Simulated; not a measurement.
Consider the following.

```xyz
12
Lattice="8.3367 0.0000 0.0000 0.0000 4.7896 0.0000 -2.7662 0.0000 8.2785" Properties=species:S:1:pos:R:3 pbc="T T T"
Si    -0.0115     0.0000     0.0452
Si     1.3912     2.3948     7.9617
Si     6.8747     2.3948     4.1777
Si     2.8920     0.0000     4.0927
Ca     6.7476     2.3948     1.0756
Ca     2.9594     0.0000     1.0252
Mg     5.6268     0.0000     5.1096
Mg     1.3217     2.3948     5.2321
Mg     4.1589     2.3948     3.6344
Ca     0.0530     0.0000     3.0892
Ca     2.8801     0.0000     7.0348
Ca    -1.4710     2.3948     7.1928
```

No spin polarisation.

Level of theory: r2SCAN (PAW; 500 eV plane waves; no spin-orbit coupling), earlier PAW set. Settings: 4×7×4 k-points, 0.05 eV Fermi–Dirac smearing.

Q: What is the computed gap character (in this cell's own zone, which can be folded)?

A: Indirect, B → E. The valence band at Γ lies only about 0.002 eV below that at B, so the two are practically level.

Q: What band gap does the calculation give?

A: 0.35 eV.

These are small ordered cells, not random alloys; other orderings at the same x differ. Whether these cells are dynamically stable was not tested. The cell was made from Mg2Si by this change: x(Ca) = 0.625, 12 atoms, Pm.
